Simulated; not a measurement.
**HfO2: x(Zr) = 0.75, 12 atoms, Pmmm**

Base system: HfO$_{2}$ in the fluorite structure (space group Fm-3m, No. 225; a = 5.059 Å).

The other end (x = 1) is ZrO$_{2}$ in the fluorite structure (space group Fm-3m, No. 225): 10.98 Å³/atom, gap 3.89 eV; this end may not be an ambient phase.

It is then changed as follows: Zr replaces 75.0 % of the Hf, ordered in a cell of 12 atoms (starting symmetry Pmmm) and fully relaxed.

All numbers come from r2SCAN, no SOC, earlier PAW set. Settings: 9×7×5 k-points, 0.05 eV Fermi–Dirac smearing, for the changed cell.

| quantity | base | changed | shift |
|---|---|---|---|
| volume per atom | 10.79 Å³ | 10.93 Å³ | +0.145 Å³ |
| shortest interatomic distance | 2.191 Å | 2.191 Å | 0.000 Å |
| band gap | 4.30 eV | 3.88 eV | -0.42 eV |
| gap character (in this cell's own zone, which can be folded) | – | indirect, X → Γ | – |
| mixing energy | – | 0 meV/atom | – |
| bowing parameter b of this ordering, from Eg = [1−x] Eg[0] + x Eg[1] − b x [1−x] | – | 0.6 eV | – |
| mean first-shell distances | – | Hf–O 2.193 Å (end compound 2.191 Å), Zr–O 2.203 Å (end compound 2.204 Å) | – |

These are small ordered cells, not random alloys; other orderings at the same x differ. Spin-orbit coupling, missing from the scalar runs, can matter with Hf. Whether these cells are dynamically stable was not tested. This is not the structure that HfO2 has at room temperature and ambient pressure. This is not the structure that ZrO2 has at room temperature and ambient pressure. k-point labels follow each cell's own Brillouin zone.
